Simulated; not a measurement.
**Zone-centre phonon calculation of KBa3 (Fm-3m, 4 atoms in the cell) at several settings**

```
CELL_PARAMETERS angstrom
      0.00000     5.13016     5.13016
      5.13016     0.00000     5.13016
      5.13016     5.13016     0.00000
ATOMIC_POSITIONS crystal
  K  0.00000 0.00000 0.00000
  Ba 0.25000 0.25000 0.25000
  Ba 0.75000 0.75000 0.75000
  Ba 0.50000 0.50000 0.50000
```

Base: LDA (PW92), default PAW files made with PBE. Its settings: basis.ecutwfc = 420 eV; kpoints.mp_grid.grid = 6 6 6; hamiltonian.xc = lda; hamiltonian.pseudopotentials = {kind: paw} (the program's default PAW files); scf.occupations.method = methfessel_paxton; scf.occupations.width = 0.272 eV. Starting volume 67.51 Å³ per atom.

Each line gives the change from the base single point and the result:

- kpoints.mp_grid.grid: 6 6 6 → 3 3 3; phonons.method: default → dfpt: zone-centre frequencies (cm⁻¹; negative means imaginary) 0, 0, 0, 44, 44, 44, 58, 58, 58, 80, 80, 80.
- scf.convergence.dr2_threshold: default (1e-07 eV) → 0.0001 eV; phonons.method: default → dfpt: zone-centre frequencies (cm⁻¹; negative means imaginary) 0, 0, 0, 41, 41, 41, 56, 56, 56, 79, 79, 79.

The starting cell comes from a database of computed structures (which also holds hypothetical and non-ambient phases and stackings), without a prior relaxation at this level.

Frequencies belong to this unrelaxed cell. The crystal is a metal, so there is no LO-TO splitting. The two phonon runs differ in both k-mesh and SCF threshold (1e-11 eV in the first, 0.0001 eV in the second), so the shift between them can't be put down to either alone.

Left out of this page: 1 run of the series outside the window shown, repeating another row's setting, or not comparable.

Keys are those of the program.
